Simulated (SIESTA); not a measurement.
# A short convergence ladder for Ge (Fd-3m, 2 atoms in the cell)

```xyz
2
Lattice="0.0000 2.8431 2.8431 2.8431 0.0000 2.8431 2.8431 2.8431 0.0000" Properties=species:S:1:pos:R:3 pbc="T T T"
Ge     0.0000     0.0000     0.0000
Ge     1.4216     1.4216     1.4216
```

Base method: GGA PBE, numerical atomic orbitals DZP, PseudoDojo PBE standard norm-conserving potentials (rewritten from UPF to PSML) in SIESTA 5.4.2.

Base settings: XC.functional = GGA; XC.authors = PBE; potentials = PseudoDojo PBE standard; PAO.BasisSize = DZP; PAO.EnergyShift = 0.01 Ry; MeshCutoff = 300 Ry; kgrid.MonkhorstPack = 7 7 7; OccupationFunction = FD; ElectronicTemperature = 10 meV; MaxSCFIterations = 150.

Core times come from one kind of shared machine, to one figure; runs under 30 s give none.

**The force threshold of a relaxation**

On Ge (R-3m, 2 atoms in the cell): one atom moved by 0.15 angstrom.

In this ladder: MD.TypeOfRun = FIRE; MD.Steps = 40.

The mesh stays at the base's, so the ladder's end is converged at best in this setting alone.

Only quantities that move along the ladder and can be compared are tabulated. SIESTA tests the threshold against the largest single force component, while the table gives the length of the largest force vector, which can therefore exceed the threshold in a converged run. The cell is held fixed.

```csv
MD.MaxForceTol,free energy less the last step's (meV/atom),largest force left (eV/Å),relaxation steps,core time / last (rough)
0.2 eV/Ang,0.25,0.1015,3,–
0.1 eV/Ang,0.25,0.1015,3,–
0.05 eV/Ang,0.16,0.0776,4,–
0.03 eV/Ang,0.02,0.0247,6,0.3
0.02 eV/Ang,0.02,0.0247,6,0.3
0.01 eV/Ang,0.00,0.0020,7,0.3
0.005 eV/Ang,0.00,0.0020,7,0.3
0.002 eV/Ang,0.00,0.0020,7,0.3
0.001 eV/Ang,0.00,0.0016,29,1
```

Coarsest MD.MaxForceTol that holds the largest force left within 0.02 eV/Å of the last step, with all finer ones: 0.01 eV/Ang, at about 0.3 of the last step's time; the step before is off by 0.023 eV/Å.

Coarsest MD.MaxForceTol that holds the free energy within 0.05 meV/atom of the last step, with all finer ones: 0.03 eV/Ang, at about 0.3 of the last step's time; the step before is off by 0.16 meV/atom.

Two neighbours can agree and both be off: 0.2 eV/Ang and 0.1 eV/Ang differ by 0.00 meV/atom in the free energy, yet lie about 0.25 meV/atom from the last step.

On the base run: the starting cell has typed, rounded lattice constants, without a prior relaxation at this level. Its lattice was rescaled by up to half a per cent. Values carry the incompleteness of an atom-centred basis. In the base run, with a pressure of about 4 GPa the cell is away from its equilibrium volume at this level.
